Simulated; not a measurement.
End structure of the (0001) surface of wurtzite GaN (in the relaxation like top atoms buckled by 0.7 Å), Ga-terminated, ideal Ga-terminated 1x1 (bottom of the slab: 3 H on 4 bottom sites):

```xyz
43
Lattice="6.4370 0.0000 0.0000 -3.2185 5.5746 0.0000 0.0000 0.0000 28.5000" Properties=species:S:1:pos:R:3 pbc="T T T"
N      1.6124     0.9273     9.2755
N      4.8246     0.9273     9.2755
N      0.0000     3.7200     9.2755
N      3.2185     3.7164     9.2038
Ga     0.0000     1.8582     9.8990
Ga     3.2185     1.9406     9.8613
Ga    -1.6806     4.6042     9.8613
Ga     1.6806     4.6042     9.8613
N      0.0000     1.8582    11.8453
N      3.2185     1.8582    11.8453
N     -1.6092     4.6455    11.8453
N      1.6092     4.6455    11.8453
Ga     1.6092     0.9291    12.4916
Ga     4.8277     0.9291    12.4916
Ga     0.0000     3.7164    12.4916
Ga     3.2185     3.7164    12.4916
N      1.6080     0.9298    14.4656
N      4.8290     0.9298    14.4656
N      0.0000     3.7149    14.4656
N      3.2185     3.7164    14.4716
Ga     0.0000     1.8582    15.1154
Ga     3.2185     1.8555    15.1141
Ga    -1.6069     4.6468    15.1141
Ga     1.6069     4.6468    15.1141
N      0.0000     1.8582    17.0824
N      3.2185     1.8544    17.0981
N     -1.6060     4.6474    17.0981
N      1.6060     4.6474    17.0981
Ga     1.5927     0.9386    17.7573
Ga     4.8442     0.9386    17.7573
Ga     0.0000     3.6973    17.7573
Ga     3.2185     3.7164    17.6960
N      1.5880     0.9414    19.7483
N      4.8490     0.9414    19.7483
N      0.0000     3.6918    19.7483
N      3.2185     3.7164    19.7559
Ga     0.0000     1.8582    20.9167
Ga     3.2185     1.8254    20.2229
Ga    -1.5808     4.6619    20.2229
Ga     1.5808     4.6619    20.2229
H      1.5966     0.9364     8.2491
H      4.8404     0.9364     8.2491
H      0.0000     3.7018     8.2491
```

Model: 43-atom slab, 12.2 Å thick at the start with caps and adatoms (thin: gaps and levels are the slab's own), 4x4x1 mesh, Fermi-Dirac 0.025 eV, dipole correction, single point; on the structure that PBE left under its start's symmetry; spin-polarised, ending with about 0.9 μB a cell, a value that depends on the mesh; orders that need a larger cell were not tried, no spin-orbit, no U. The slab shows no gap on its mesh. The program's check for a lower electronic state was not made. In PBE it lies 0.05 eV a 1x1 cell over the lowest computed structure of the same composition (2x2 cell from a buckled start).

Question: Predict the work function of the top face from r2SCAN, at the PBE geometry and the start's symmetry.

Answer: 4.29 eV
